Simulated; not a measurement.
System: interstitial O in wurtzite GaN (neutral cell). Computed with HSE06, atoms relaxed with HSE06 at the PBE lattice, PAW (plane waves to 420 eV).

Settings: 72 host sites, the relaxed PBE lattice, a 2×2×2 k-point mesh shifted by half a step along c, smearing 0.01 eV, spin-restricted, no image-charge correction. Energies are static. The charge state is imposed; whether it is stable for some Fermi level was not computed. Sites that were not tried may lie lower.

The step: O turns about the N atom it is bonded to, to an equivalent site, which by itself does not carry it through the crystal; the atom moves 1.07 Å along (0.00, -0.33, 0.00) of the unit cell; the moving atom starts with neighbours Ga at 1.82, Ga at 1.97; N at 1.44 Å and ends with Ga at 1.82, Ga at 1.97; N at 1.44 Å.

Task: Predict the barrier of this local step from HSE06, atoms relaxed with HSE06 at the PBE lattice, PAW.

Result: 0.22 eV, the same both ways. At the saddle the moving atom has neighbours Ga at 1.80; N at 1.44 Å. The saddle point's order was not checked, and it lies on a symmetry element of the cell, where a band can be held.
